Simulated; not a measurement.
Bader charge of Be (e) in related cells

Cell A: Be (hcp, P6₃/mmc), 2 atoms in the cell, k-point mesh 30×30×16 on the run's own vectors. Conventional cell: a = b = 2.2644 Å, c = 3.5629 Å, α = β = 90.00°, γ = 120.00°.

Cell B: BeF2 (P3₁21), 9 atoms in the cell, k-point mesh 12×12×8 on the run's own vectors. Conventional cell: a = 4.841 Å, b = 4.841 Å, c = 5.297 Å, α = 90.00°, β = 90.00°, γ = 120.00°.

Computed with an electronic-structure code (plane waves, PAW), the program's default PAW set, cutoff 500 eV. The structures are at rest with PBE; other levels are single points on them. Neutral cells; Fermi-Dirac smearing of at most 0.10 eV in the solids, energies taken to zero width. The lattices are those relaxed with PBE, so at other levels the solids can be strained. No structure search was made; lower ones may exist. A dispersion term ran beside these levels; it doesn't touch the electrons. Electrons of density maxima off the nuclei are shared among the atoms. Mean over the atoms, with the range where they differ; positive means electrons lost.

```json
[
 {"cell": "A", "r2SCAN": "0.00"},
 {"cell": "B", "r2SCAN": "1.79"}
]
```

With r2SCAN the value of B exceeds that of A by 1.79 e.

The program is a code for electronic structure.
